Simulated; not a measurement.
## MoSe2 under a change: biaxial strain +4.55 %, plane normal [001], relaxed out of plane

The parent structure is MoSe$_{2}$ in the 2H-MoS2 type structure (space group P6_3/mmc, No. 194; a = 3.3049 Å, c = 13.0914 Å; layered, stacked along the Cartesian z axis). Axes: x lies along a and z along c of the hexagonal cell.

One thing is altered: tensile biaxial strain of 4.55 % in the plane normal to [001], as in epitaxy on a mismatched substrate; the out-of-plane cell vector and the atoms relax.

The values are results of r2SCAN+rVV10, no spin-orbit coupling, earlier PAW set, not measurements. Γ-centred 11×11×3 mesh, Fermi–Dirac width 0.05 eV.

The volume per atom goes up by 1.46 Å³ (20.64 Å³ → 22.10 Å³) and the space group is still P6_3/mmc (No. 194). The shortest interatomic distance grows by 0.036 Å (2.527 Å → 2.563 Å) and the pressure (mean of the normal stresses, compression positive) goes from zero to -5.88 GPa. The band gap decreases by 0.596 eV to 0.39 eV and the gap character becomes indirect, Γ → K (base: indirect, Γ → k = (0.182, 0.182, 0) in the run's primitive reciprocal basis). The smallest direct gap falls by 0.389 eV (1.49 eV → 1.11 eV) and the width of the top valence band increases by 0.08 eV to 1.46 eV. The hole mass (principal values) goes from 0.83, 0.83, 1.2 mₑ (at Γ) to 0.53, 0.53, 2.2 mₑ (at Γ) and the valence-band top at Γ (three highest levels, from the VBM) becomes 0.00, -0.71, -0.82 eV (base: 0.00, -0.98, -1.03 eV). The out-of-plane strain comes out as -2.06 % and the ratio −ε⊥/ε∥ comes out as 0.45. The mean in-plane stress (compression positive) amounts to -8.8 GPa.

Final structure (turned so that z lies along the plane normal):

```
CELL_PARAMETERS angstrom
      3.45529     0.00000     0.00000
      1.72765     2.99237     0.00000
      0.00000     0.00000    12.82213
ATOMIC_POSITIONS crystal
  Mo 0.33333 0.33333 0.25000
  Mo 0.66667 0.66667 0.75000
  Se 0.33333 0.33333 0.62447
  Se 0.66667 0.66667 0.12447
  Se 0.66667 0.66667 0.37553
  Se 0.33333 0.33333 0.87553
```

Effective masses come from finite differences of ±0.01 Å⁻¹. No phonon test of stability was made.
